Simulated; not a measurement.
DFT, PBE, plane waves, the program's default PAW files: LiNbO3 (from the phase in space group 167, mp-552588) (Li2O6Nb2), 10 atoms, spin-polarised from a ferromagnetic start (1 μB on Nb), ending non-magnetic. Basis and mesh were picked for this test and aren't claimed converged.

* **cell**: 5.54, 5.54, 5.54 Å; 56.8, 56.8, 56.8°
* **task**: single point
* **k mesh**: 4×4×4
* **hamiltonian.xc**: pbe
* **kind of files**: paw
* **scf.occupations.method**: fermi_dirac
* **scf.occupations.width**: 0.05 eV
* **output.forces**: true
* **magnetization.spin_polarized**: true
* **binding of workers (--pin)**: off
* **k-point pools (--kpoint-pools)**: 1
* **memory maximum (--max-ram)**: 8GiB
* **accuracy**: medium (default)
* **basis.precision**: auto (default)
* **basis.xc_grid**: 2 (default)
* **scf.mixing.algorithm**: auto (default)
* **scf.mixing.preconditioner**: auto (default)
* **scf.convergence.dr2_threshold**: 1e-07 (default)
* **scf.lower_state_search**: light (default)
* **k-points after symmetry (for each spin)**: 13
* **bands at the start**: 45
* **electrons**: 68
* **plane waves at Γ**: 2199
* **cutoff (eV)**: 420
* **FFT grid**: 40×40×40
* **symmetry operations**: 12

One run each.

All on 4 threads. Base settings, kept where nothing else is said: scf.eigensolver.kind = auto (default), scf.eigensolver.mixed_precision = false (default), scf.eigensolver.cushion = auto (default), scf.eigensolver.full_accuracy = false (default), scf.algorithm = auto (default) (scf.eigensolver.max_subspace_factor, scf.eigensolver.real_solve not set). The settings tried:
- scf.algorithm = direct_min
- scf.eigensolver.kind = davidson, scf.eigensolver.max_subspace_factor = 2
- scf.eigensolver.kind = davidson, scf.eigensolver.cushion = true
- scf.eigensolver.kind = davidson, scf.eigensolver.mixed_precision = true
- the base settings
- scf.eigensolver.kind = davidson, scf.eigensolver.max_subspace_factor = 6
- scf.eigensolver.mixed_precision = true
- scf.eigensolver.real_solve = false
- scf.eigensolver.full_accuracy = true
- scf.eigensolver.kind = davidson
- scf.algorithm = density_mixing

Q: Name the extremes by applications of H to a band: fewest, most, and any that don't converge.

A: Fewest applications of H to a band, with those close behind: scf.eigensolver.real_solve = false (23059); the base settings (23204); scf.algorithm = density_mixing (23204). Most among those that reach the base run's result: scf.algorithm = direct_min (131809). All converged.

| setting | applications of H to a band | SCF iterations (all cycles of the run, searches included) | end |
|---|---|---|---|
| scf.eigensolver.real_solve = false | 23059 | 10 | converged |
| the base settings | 23204 | 10 | converged |
| scf.algorithm = density_mixing | 23204 | 10 | converged |
| scf.eigensolver.kind = davidson | 34325 | 10 | converged |
| scf.eigensolver.kind = davidson, scf.eigensolver.max_subspace_factor = 6 | 34325 | 10 | converged |
| scf.eigensolver.kind = davidson, scf.eigensolver.max_subspace_factor = 2 | 35191 | 10 | converged |
| scf.eigensolver.kind = davidson, scf.eigensolver.cushion = true | 35866 | 10 | converged |
| scf.eigensolver.kind = davidson, scf.eigensolver.mixed_precision = true | 42974 | 10 | converged |
| scf.eigensolver.mixed_precision = true | 42974 | 10 | converged |
| scf.eigensolver.full_accuracy = true | 58502 | 10 | converged |
| scf.algorithm = direct_min | 131809 | 12 | converged |

An iteration's cost differs between solvers, so these counts don't give the time.

Keys are those of the program.
